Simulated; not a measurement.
metastable rock-salt TaN: the defect Co on the Ta site (Co_Ta)

These are PBE, PAW (plane waves to 420 eV) values and carry that method's errors. A 2×2×2 supercell of 64 sites was used; the energies come from a 4×4×4 shifted sampling of its zone. The relaxation kept the symmetry of the starting site. Site at the start: the Ta site. Finite-size and sampling errors can reach tenths of an eV here.  Spin–orbit coupling is left out, which matters for these heavy elements, and no Hubbard U is applied to the open shells. Each state is the lowest found from its start.

```tsv
charge	moment (μB)	point group	largest move off a lattice site (Å)	above the lowest spin state (eV)
0	1.9	Oh	0.05	0.00
0	not spin-polarised	Oh	0.09	0.35
```

Rock-salt TaN is a metal, so the moment needn't be a whole number, and the defect has no charge transition levels.

Point groups are those of the whole cell at tolerances of 0.03 and 0.1 Å ("near" where only the looser one holds).

Starting moments that weren't kept: charge 0 began with 4 μB and ended with 1.9.

All states together cost around 28 core-minutes (rough).
